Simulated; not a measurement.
**Ti2N: pressure series**

Take Ti₂N in the anti-rutile structure (space group P4_2/mnm, No. 136; a = 4.902 Å, c = 3.003 Å) as the base.

Cell and atoms are relaxed at each pressure.

Level of theory: plane-wave PAW DFT at the PBEsol level (unnamed code 420 eV), no spin-orbit coupling.

Two rows of this table had their results exchanged by mistake.

```tsv
pressure	volume per atom (Å³)	shortest distance (Å)	band gap
pressure −2 GPa	12.14	2.064	zero
pressure −1 GPa	12.08	2.061	zero
pressure 0.3 GPa	12.01	2.058	zero
pressure 0.7 GPa	11.99	2.056	zero
pressure 1.5 GPa	11.95	2.053	zero
pressure 3 GPa	11.87	2.048	zero
pressure 5 GPa	11.54	2.025	zero
pressure 7.5 GPa	11.65	2.032	zero
pressure 10 GPa	11.77	2.041	zero
```

Question: Which two?

Answer: The rows for pressure 5 GPa and pressure 10 GPa: the volume has to fall steadily with pressure, so 11.77 Å³ belongs to pressure 5 GPa and 11.54 Å³ to pressure 10 GPa.

Load acts through the strain it causes; cell and atoms are relaxed under it. No phonon test of stability was made. Competing high-pressure phases were not computed. All final runs are without spin polarisation.
